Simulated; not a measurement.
Take TiB2 (space group P6/mmm, No. 191; relaxed with 0.1 eV smearing) as the base.

```
CELL_PARAMETERS angstrom
      3.03238     0.00000     0.00000
     -1.51619     2.62612     0.00000
      0.00000     0.00000     3.22383
ATOMIC_POSITIONS crystal
  Ti 0.00000 0.00000 0.00000
  B  0.66667 0.33333 0.50000
  B  0.33333 0.66667 0.50000
```

Cartesian axes are those of the cell as printed.

Method: PBE, PAW, 420 eV (no spin-orbit coupling).

Strains are applied to the cell and any free atomic positions relax.

One change was made to it. Results:

```csv
quantity,base,after
energy relative to the base (free energy F),0 meV/atom,+0.4 meV/atom
"pressure (mean of the normal stresses, compression positive)",0.0 GPa,1.4 GPa
```

Name the change that was made.
A) uniaxial strain ε_xx = +0.50 %
B) uniaxial strain ε_xx = −0.50 %
C) uniaxial strain ε_xx = −3.00 %
D) uniaxial strain ε_xx = −1.00 %
E) uniaxial strain ε_xx = +1.50 %

B, uniaxial strain ε_xx = −0.50 %. For comparison, the pressure in the other runs: uniaxial strain ε_xx = −1.00 % gives 2.8 GPa; uniaxial strain ε_xx = +1.50 % gives -3.9 GPa; uniaxial strain ε_xx = +0.50 % gives -1.3 GPa; uniaxial strain ε_xx = −3.00 % gives 9.0 GPa.

Stability against distortions was not tested. All final runs are without spin polarisation.
